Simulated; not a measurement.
The parent structure is Rb$_{2}$InAgCl$_{6}$ (space group Fm-3m, No. 225; a = 10.3084 Å; a cell from a computed database, its experimental status unchecked). Axes: x, y, z lie along the cube axes.

All numbers come from PBEsol (PAW, spin-orbit coupling left out).

Perturbation: the cell is stretched by 2.18 % along x with no lateral relaxation, atoms relaxed at fixed cell.

Problem. How does this affect the stress?

Solution. The stress (xx, yy, zz, yz, xz, xy; compression positive) amounts to (-0.98, -0.45, -0.45, 0.00, 0.00, 0.00) GPa.

The cells carry an imposed strain or load. No phonon test of stability was made.
